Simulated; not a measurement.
Formation energy of three charge states (+2, +1 and 0; no others were run) of N vacancy (broken-bond start) in wurtzite AlN (start: the N site; a neighbour pushed 0.95 Å away from the vacancy, along c; 96-site cell, 2×2×2 shifted sampling) against the Fermi level, Al-rich (Δμ(N) = -2.74 eV; only phases computed here count, gases as isolated molecules at 0 K). Level of theory: PBE, PAW (plane waves to 420 eV).

Set-up: 96-site cell; 2×2×2 shifted k-points; host gap 4.03 eV; charged states image-corrected; not converged in cell size; flagged in the runs: a host whose relaxation on this sampling wasn't shown to rest, a strain field that reaches the edge of the cell.

| E_F − E_VBM (eV) | q = +2 | q = +1 | q = 0 |
|---|---|---|---|
| 0.00 | -0.40 | -0.26 | 3.03 |
| 0.50 | 0.61 | 0.24 | 3.03 |
| 1.01 | 1.61 | 0.75 | 3.03 |
| 1.51 | 2.62 | 1.25 | 3.03 |
| 2.02 | 3.63 | 1.76 | 3.03 |
| 2.52 | 4.64 | 2.26 | 3.03 |
| 3.03 | 5.65 | 2.76 | 3.03 |
| 3.53 | 6.66 | 3.27 | 3.03 |
| 4.03 | 7.66 | 3.77 | 3.03 |

Crossings of the lowest of these three lines (a +3 state, not run, could lie lower near the valence band, and negative states near the conduction band): (+2/+1) at 0.14 eV; (+1/0) at 3.29 eV.
